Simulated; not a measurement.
Cell and atoms of alpha cristobalite, Si on a O site: The frame is taken from a snapshot of dynamics held at 1400 K (mean kinetic temperature of the stretch 1504 K), run with the CHGNet potential and a short-range wall. The name is that of the starting crystal, which the dynamics can distort; the cell is held at a set size, which can lie a per cent or two off the relaxed lattice, and any defect was built in by hand and is neutral. The stretch lasted under a few ps.

```xyz
48
Lattice="10.1577 0.0000 0.0000 0.0000 10.1577 0.0000 0.0000 0.0000 7.0929" Properties=species:S:1:pos:R:3 pbc="T T T"
Si     3.7122     1.4025     5.0850
Si     1.4734     3.8128     1.7405
Si     4.2579     3.8959     3.1946
Si     1.2827     1.2407     7.0010
O      2.1740     1.5964     5.6330
O      4.3170     2.3676     3.7179
O      3.1271     3.9443     2.0882
Si     3.7958     4.2402     5.4126
O      1.6885     9.9263     0.6283
O      9.8021     1.1672     6.4477
O      1.3478     2.4338     1.0827
O      5.6129     4.5404     2.5552
Si     3.7731     6.3615     5.8712
Si     1.2667     8.8565     1.6692
Si     3.7871     8.6071     3.5953
Si     0.8719     6.5449     0.0665
O      2.4972     7.0470     6.8621
O      3.5418     7.3641     4.7313
O      2.6516     8.5161     2.5025
O      3.8994     9.9396     4.7574
O      0.5610     5.0828     0.7453
O     10.1254     6.5409     5.8240
O      0.5343     7.4693     1.2540
O      5.2610     8.5033     2.8952
Si     8.5591     1.1257     5.3687
Si     6.8074     3.8183     1.5914
Si     9.1104     3.7178     3.5459
Si     6.0056     1.0444     0.1725
O      7.0794     0.7325     6.0591
O      8.4860     2.4164     4.5080
O      8.3020     4.0930     2.2730
O      8.8660     5.0211     4.3483
O      5.6321     9.9341     0.9730
O      4.6241     1.6083     6.5548
O      6.2854     2.2588     1.3780
O      0.6952     3.6448     3.0836
Si     8.7602     6.4654     5.0179
Si     6.3712     8.7390     1.8450
Si     8.8864     9.1089     3.3108
Si     6.4700     6.4817     7.0616
O      7.6756     6.9879     6.1508
O      8.6997     7.5350     3.8205
O      7.4943     9.4076     2.5026
O      8.8503     9.9016     4.6710
O      6.5943     4.8661     0.3878
O      4.9870     7.0100     6.7992
O      6.9600     7.2857     1.3239
O      0.2222     9.5332     2.7349
```

Computed with PBE, scalar-relativistic without spin-orbit coupling (plane waves to 420 eV, PAW). Sampling: a 2×2×3 Γ-centred mesh; Fermi-Dirac width 0.01 eV; collinear spin, started from moments on atoms next to the defect (it ended at a net 0.0 μB; no other start was tried, so the spin state can be metastable).

Question: What static pressure (without the ions' kinetic part) does the frame have on this sampling and cutoff?

Answer: 23.2 kbar

Question: Which atoms bear the largest forces, and how large is the r.m.s. force component?

Answer: O43 (9.54 eV/Å along [0.83, 0.43, 0.34]), Si38 (6.82 eV/Å along [-0.64, -0.47, -0.61]), O18 (6.31 eV/Å along [0.04, 0.50, -0.87]), O11 (5.89 eV/Å along [-0.03, -0.78, -0.63]), O36 (5.75 eV/Å along [-0.77, 0.02, 0.64]), Si13 (5.10 eV/Å along [-0.30, 0.52, 0.80]), O30 (4.96 eV/Å along [0.19, 0.75, -0.64]), Si2 (4.72 eV/Å along [0.17, 0.93, -0.31]). The r.m.s. component is 2.13 eV/Å.
